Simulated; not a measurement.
# How far PBE and r2SCAN part for HfO2, biaxial strain +4.62 %, plane normal [001], relaxed out of plane

The parent structure is HfO₂ in the fluorite structure (space group Fm-3m, No. 225; a = 5.098 Å). Axes: x, y, z lie along the cube axes.

(Cell as relaxed with PBE.)

Levels (PAW, earlier PAW set): PBE (420 eV, without spin-orbit coupling); r2SCAN (500 eV, scalar-relativistic without spin-orbit coupling).

Each level relaxes its own structure.

```json
[
 {"base": "volume per atom", "PBE": "11.04 Å³", "r2SCAN": "10.79 Å³"},
 {"base": "lattice parameter a", "PBE": "509.8 pm", "r2SCAN": "505.9 pm"},
 {"base": "band gap", "PBE": "3.75 eV", "r2SCAN": "4.30 eV"}
]
```

Modification: biaxial strain +4.62 %, plane normal [001], relaxed out of plane (Cartesian); in-plane vectors clamped, the third vector and the atoms free.

```csv
quantity,PBE,r2SCAN
energy relative to the base (free energy F),+82 meV/atom,?
band gap,2.97 eV,?
hole mass,"0.29 mₑ along k, 2.8 mₑ across (at X)",?
```

**Question.** Given the PBE results, estimate those of r2SCAN.

**Answer.** 
- energy relative to the base (free energy F), r2SCAN: +88 meV/atom
- band gap, r2SCAN: 3.50 eV
- hole mass, r2SCAN: 0.29 mₑ along k, 2.7 mₑ across (at X)

PBE's energy relative to the base lies 6.0 meV/atom below r2SCAN's; PBE's band gap lies 0.523 eV below r2SCAN's. Neither level is exact; r2SCAN is the comparison here, not a measurement.

Spin-orbit coupling, missing from the scalar runs, can matter with Hf. Effective masses come from finite differences of ±0.01 Å⁻¹. Along k means along the line from Γ to the band edge. Stability against distortions was not tested. This is not the structure that HfO2 has at room temperature and ambient pressure.
